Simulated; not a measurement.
## TbC2 (I4/mmm, No. 139)

The numbers are results of LDA (PAW), not measurements.

Settings: plane-wave cutoff 500 eV, 16×16×16 k mesh, Fermi–Dirac smearing 0.05 eV, spin-polarised start, scalar-relativistic PAW data made under PBE.

Cell (relaxed at this level):

```
TbC2
1.0
   -1.78205     1.78205     3.04103
    1.78205    -1.78205     3.04103
    1.78205     1.78205    -3.04103
Tb C
1 2
Direct
  0.00000   0.00000   0.00000
  0.60638   0.60638   0.00000
  0.39362   0.39362   0.00000
```

| Quantity | Result |
|---|---|
| magnetic moment (largest site, within a sphere) | 5.81 μB |
| band gap | zero (no gap) |

Note: the magnetic order was assumed to be ferromagnetic (one Tb per cell), not searched for or taken from measurement, and real TbC2 orders antiferromagnetically at low temperature; the 4f shell is treated without U or exact exchange, so its levels and filling can be wrong; the volume lies 8 % below that of the published cell.

Moments are spin moments.

Spin–orbit coupling is not included.

The computed numbers hold no vibrational or temperature effects.

The result took very roughly 4 core-minutes.
